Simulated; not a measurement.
Cell and atoms of amorphous Si16O35 on silicon (001): The frame is taken from a snapshot of dynamics held at 300 K (mean kinetic temperature of the stretch 342 K), run with the CHGNet potential and a short-range wall. O atoms were pushed apart under 1.9 Å during the dynamics, to hinder bonds among them. The film was packed at a set density and make-up, and crystal atoms are held in the hot stages. The stretch lasted under a few ps.

```yaml
crystal:
  lattice:
    - [7.73575, 0.00000, 0.00000]
    - [0.00000, 7.73575, 0.00000]
    - [0.00000, 0.00000, 24.65915]
  atoms:
    - { symbol: Si, position: [0.15193, 0.20916, 0.98092] }
    - { symbol: Si, position: [0.44720, 0.64178, 0.94037] }
    - { symbol: Si, position: [0.77212, 0.23837, 0.01655] }
    - { symbol: Si, position: [0.77318, 0.74364, 0.01000] }
    - { symbol: Si, position: [0.24588, 0.93672, 0.06798] }
    - { symbol: Si, position: [0.24727, 0.62762, 0.08219] }
    - { symbol: Si, position: [0.74615, 0.97168, 0.07116] }
    - { symbol: Si, position: [0.74173, 0.48251, 0.07100] }
    - { symbol: Si, position: [0.00000, 0.00000, 0.12308] }
    - { symbol: Si, position: [0.00000, 0.50000, 0.12308] }
    - { symbol: Si, position: [0.50000, 0.00000, 0.12308] }
    - { symbol: Si, position: [0.50000, 0.50000, 0.12308] }
    - { symbol: Si, position: [0.00000, 0.25000, 0.17853] }
    - { symbol: Si, position: [0.00000, 0.75000, 0.17853] }
    - { symbol: Si, position: [0.50000, 0.25000, 0.17853] }
    - { symbol: Si, position: [0.50000, 0.75000, 0.17853] }
    - { symbol: Si, position: [0.25000, 0.25000, 0.23399] }
    - { symbol: Si, position: [0.25000, 0.75000, 0.23399] }
    - { symbol: Si, position: [0.75000, 0.25000, 0.23399] }
    - { symbol: Si, position: [0.75000, 0.75000, 0.23399] }
    - { symbol: Si, position: [0.25000, 0.00000, 0.28945] }
    - { symbol: Si, position: [0.25000, 0.50000, 0.28945] }
    - { symbol: Si, position: [0.75000, 0.00000, 0.28945] }
    - { symbol: Si, position: [0.75000, 0.50000, 0.28945] }
    - { symbol: Si, position: [0.98940, 0.98651, 0.35628] }
    - { symbol: Si, position: [0.99874, 0.51883, 0.34551] }
    - { symbol: Si, position: [0.50835, 0.01084, 0.34534] }
    - { symbol: Si, position: [0.50008, 0.47210, 0.34258] }
    - { symbol: Si, position: [0.94068, 0.26443, 0.39015] }
    - { symbol: Si, position: [0.85114, 0.72844, 0.40711] }
    - { symbol: Si, position: [0.64560, 0.24110, 0.39147] }
    - { symbol: Si, position: [0.52046, 0.72240, 0.39071] }
    - { symbol: Si, position: [0.05347, 0.71059, 0.91545] }
    - { symbol: Si, position: [0.72354, 0.24160, 0.51312] }
    - { symbol: Si, position: [0.09275, 0.34932, 0.53798] }
    - { symbol: Si, position: [0.71582, 0.28499, 0.79140] }
    - { symbol: Si, position: [0.14436, 0.09092, 0.62928] }
    - { symbol: Si, position: [0.51244, 0.93144, 0.78323] }
    - { symbol: Si, position: [0.43590, 0.85839, 0.66969] }
    - { symbol: Si, position: [0.46661, 0.62269, 0.76061] }
    - { symbol: Si, position: [0.33172, 0.63026, 0.50449] }
    - { symbol: Si, position: [0.77139, 0.93984, 0.59284] }
    - { symbol: Si, position: [0.14277, 0.00745, 0.82528] }
    - { symbol: Si, position: [0.40649, 0.37646, 0.97164] }
    - { symbol: Si, position: [0.95125, 0.32146, 0.88677] }
    - { symbol: Si, position: [0.97799, 0.69036, 0.52505] }
    - { symbol: Si, position: [0.07753, 0.22716, 0.74377] }
    - { symbol: Si, position: [0.56490, 0.50752, 0.59291] }
    - { symbol: O, position: [0.57643, 0.25004, 0.98436] }
    - { symbol: O, position: [0.24735, 0.71189, 0.94044] }
    - { symbol: O, position: [0.28122, 0.24532, 0.93187] }
    - { symbol: O, position: [0.44239, 0.65511, 0.56152] }
    - { symbol: O, position: [0.42488, 0.66203, 0.69191] }
    - { symbol: O, position: [0.90781, 0.76992, 0.95851] }
    - { symbol: O, position: [0.44937, 0.98883, 0.72057] }
    - { symbol: O, position: [0.81096, 0.77554, 0.55529] }
    - { symbol: O, position: [0.87348, 0.28569, 0.74855] }
    - { symbol: O, position: [0.00727, 0.51678, 0.89741] }
    - { symbol: O, position: [0.19018, 0.20916, 0.57483] }
    - { symbol: O, position: [0.07768, 0.19111, 0.85028] }
    - { symbol: O, position: [0.89426, 0.64552, 0.46600] }
    - { symbol: O, position: [0.14668, 0.22768, 0.67969] }
    - { symbol: O, position: [0.06413, 0.01609, 0.76128] }
    - { symbol: O, position: [0.27143, 0.92625, 0.63260] }
    - { symbol: O, position: [0.05930, 0.86034, 0.86349] }
    - { symbol: O, position: [0.94388, 0.00034, 0.62242] }
    - { symbol: O, position: [0.98812, 0.50759, 0.56196] }
    - { symbol: O, position: [0.16670, 0.01907, 0.00609] }
    - { symbol: O, position: [0.24992, 0.35612, 0.01791] }
    - { symbol: O, position: [0.58205, 0.44086, 0.77326] }
    - { symbol: O, position: [0.59784, 0.23075, 0.45813] }
    - { symbol: O, position: [0.62453, 0.89069, 0.63833] }
    - { symbol: O, position: [0.17215, 0.76238, 0.51738] }
    - { symbol: O, position: [0.63204, 0.42007, 0.53409] }
    - { symbol: O, position: [0.94744, 0.23762, 0.95551] }
    - { symbol: O, position: [0.35508, 0.00187, 0.82278] }
    - { symbol: O, position: [0.66792, 0.07861, 0.78939] }
    - { symbol: O, position: [0.76568, 0.32414, 0.85524] }
    - { symbol: O, position: [0.43604, 0.71318, 0.45495] }
    - { symbol: O, position: [0.56624, 0.74637, 0.98349] }
    - { symbol: O, position: [0.92659, 0.25262, 0.50601] }
    - { symbol: O, position: [0.24136, 0.43118, 0.49766] }
    - { symbol: O, position: [0.68202, 0.08343, 0.55434] }
```

Method: PBE, scalar-relativistic without spin-orbit coupling (plane waves to 420 eV, PAW). Sampling: a 2×2×1 Γ-centred mesh; Fermi-Dirac width 0.05 eV; no spin polarisation.

Task: What static pressure (without the ions' kinetic part) does the frame have on this sampling and cutoff?

Result: 0.09 GPa

Task: Give the DFT forces beside those of the CHGNet potential, and the mean absolute difference of the components.

Result: 
```
atom     Fx     Fy     Fz  Fx CHGNet  Fy CHGNet  Fz CHGNet
----  -----  -----  -----  ---------  ---------  ---------
Si1   -0.74  -1.18   0.60      -0.90      -0.78       0.71
Si2    0.67   0.44  -2.03       0.12      -0.21      -0.58
Si3   -1.83  -0.67   0.24      -0.99      -0.37       0.07
Si4   -2.08  -0.81   0.17      -0.91      -0.16       0.48
Si5   -0.82   0.16   0.21      -0.80      -0.15       0.04
Si6    0.16  -0.63   0.56      -0.02      -0.22       0.01
Si7    1.31   1.14  -0.82       0.63       0.65      -0.28
Si8    2.13   1.10  -1.09       1.03       0.49      -0.52
Si9    0.23  -0.41   0.29       0.16      -0.16       0.06
Si10   0.01   0.55  -0.01       0.11       0.27       0.05
Si11  -0.75  -0.24  -0.51      -0.17       0.04      -0.21
Si12  -1.31   0.79   0.06      -0.66       0.37       0.22
Si13   0.34   0.01  -0.20       0.15       0.01      -0.05
Si14  -0.26  -0.02   0.27      -0.22      -0.03       0.26
Si15  -0.16   0.02  -0.17      -0.17       0.08      -0.05
Si16   0.13  -0.07   0.04       0.20      -0.05       0.21
Si17  -0.52  -0.07   0.08      -0.10      -0.03       0.01
Si18   0.17  -0.02   0.02       0.03       0.05       0.11
Si19   0.25   0.13   0.01       0.09      -0.04      -0.05
Si20   0.08   0.24   0.06      -0.04       0.03       0.02
Si21  -0.25  -0.04   1.29      -0.21       0.02       0.67
Si22  -0.20  -0.07   0.09      -0.18      -0.03       0.00
Si23   0.59  -0.55   0.12       0.36      -0.15      -0.05
Si24   0.10   0.14  -0.52       0.15       0.04      -0.43
Si25   0.06   0.04  -0.84       0.14      -0.17      -0.75
Si26  -0.44   0.21  -0.13      -0.34       0.10       0.00
Si27  -0.49  -1.24   0.12      -0.21      -0.54       0.03
Si28   0.35  -0.21   0.12       0.21      -0.05       0.12
Si29   0.32  -0.53  -0.61       0.36      -0.32      -0.13
Si30   0.11   0.20  -2.17       0.09       0.17      -1.15
Si31  -1.52   0.06   0.88      -0.87       0.01       0.15
Si32   1.01   1.31   1.13       0.66       0.66       0.48
Si33   1.13   2.30  -1.45       0.25       1.73      -0.42
Si34  -3.17   0.53  -0.19      -2.50       0.42      -0.65
Si35  -0.02  -1.14  -1.60      -0.10      -0.77      -1.71
Si36  -0.54  -0.38  -0.57      -0.71      -0.27      -0.28
Si37  -1.82  -0.29  -0.49      -1.57      -0.03      -0.31
Si38  -0.08   1.67  -1.14       0.09       0.34      -0.10
Si39   1.26   1.68  -1.62       1.05       1.05      -1.00
Si40  -0.54  -1.46  -0.22       0.14      -0.09       0.45
Si41   0.51  -0.46   1.29       0.53      -0.56       0.40
Si42  -1.85   0.35   1.21      -1.47       0.03       0.67
Si43   0.21  -0.46  -1.08       0.22      -0.55      -0.62
Si44   1.36  -1.74  -0.27       1.15      -0.58      -0.21
Si45   0.11  -1.60  -0.92      -0.02      -1.19      -0.09
Si46  -1.44  -1.52   1.00      -1.20      -0.93       0.12
Si47   0.13   0.06  -0.85       0.00      -0.21      -0.23
Si48   0.50  -0.27  -0.58       0.15      -0.20      -0.82
O49    0.96   0.15  -0.04       0.49       0.27       0.05
O50   -1.00   0.40   0.31      -0.27       0.21       0.03
O51    1.26   0.41  -1.61       0.81       0.27      -1.88
O52   -0.53  -0.49  -0.14      -0.32      -0.23       0.03
O53    0.29  -1.02   1.53      -0.09      -0.64       0.10
O54   -0.26   0.01   0.49       0.24      -0.03      -0.28
O55   -0.33  -0.22   0.92      -0.35       0.14       0.37
O56    1.09  -0.04  -0.43       0.85       0.02      -0.15
O57    0.61   1.18  -0.39       0.76       0.83      -0.65
O58    0.18  -0.20  -0.61       0.26      -0.27      -0.60
O59   -0.15  -0.61   0.93      -0.13      -0.72       0.84
O60   -1.08   1.86   1.45      -0.62       1.31       1.05
O61    0.46   0.12   0.29       0.23       0.01       0.26
O62   -0.42  -0.29   0.03      -0.48      -0.41      -0.08
O63    1.01  -0.16   1.55       0.59       0.09       0.78
O64    0.69  -0.35   0.41       0.55      -0.30       0.18
O65   -0.51  -2.17   1.53      -0.21      -1.24       0.67
O66    2.26   1.33   0.52       1.93       1.16       0.51
O67    0.10   1.95   0.81       0.07       1.58       0.90
O68    0.53  -0.91   1.20       0.35      -0.52       0.75
O69   -1.06   0.43   1.90      -0.56       0.42       1.02
O70   -0.15   0.59  -0.29       0.10      -0.31      -0.12
O71    1.01  -0.86  -0.44       0.73      -0.71       0.13
O72   -0.37  -0.48  -0.16      -0.31      -0.34      -0.22
O73   -1.34   0.96  -0.09      -1.04       0.77       0.32
O74    0.49  -0.06   0.98       0.37       0.01       1.06
O75   -0.43   0.40  -0.64       0.24       0.37      -0.67
O76   -0.50  -0.53   0.55      -0.62      -0.04       0.44
O77   -0.68  -0.33   0.88      -0.58      -0.01       0.55
O78    0.64   0.16   0.93       0.45       0.03       0.39
O79    0.45  -0.19  -1.72       0.06      -0.31      -0.36
O80    1.51   0.85   0.86       0.39       0.14       0.08
O81    2.39  -0.31  -0.63       2.05      -0.22      -0.22
O82    0.63   0.98  -0.31       0.48       0.67       0.09
O83   -0.10   0.42  -0.36      -0.12       0.29      -0.04
```
(forces in eV/Å)
Mean absolute difference 0.324 eV/Å against an r.m.s. DFT component of 0.89 eV/Å.
